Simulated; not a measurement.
zinc blende GaP, (110) cell, strained to AlAs (held in plane at the lattice of AlAs): strain +4.05 and +4.01 % in plane, -1.63 % along the normal after relaxing.

```xyz
4
Lattice="4.0512 0.0000 0.0000 0.0000 5.7272 0.0000 0.0000 0.0000 3.8301" Properties=species:S:1:pos:R:3 pbc="T T T"
Ga     0.0000     0.0157     0.0000
P      2.0256     1.4161     0.0000
Ga     2.0256     2.8793     1.9150
P      0.0000     4.2797     1.9150
```

Methods: PBE (plane waves to 420 eV, PAW); r2SCAN (plane waves to 500 eV, PAW); PBE with spin-orbit coupling (plane waves to 420 eV, PAW); HSE06 (plane waves to 420 eV, PAW). Geometries and values that name no level are of the first. Values not marked SOC have no spin–orbit coupling; PBE gaps are too small against experiment. Its k-point mesh 8×6×8, Fermi–Dirac width 0.01 eV. HSE06 ran on meshes of its own (5×4×5); its edges and gaps are taken over the mesh and over extra points off it, mostly where PBE has its edges.

All levels ran on one geometry.

```
level     mesh  gap (eV)  valence edge over the mean potential (eV)  conduction edge (eV)
-------  -----  --------  -----------------------------------------  --------------------
PBE      8×6×8      0.77                                       3.06                  3.82
r2SCAN   8×6×8      1.22                                       2.88                  4.10
HSE06    5×4×5      1.63                                       2.64                  4.27
PBE+SOC  8×6×8      0.76                                       3.06                  3.82
```
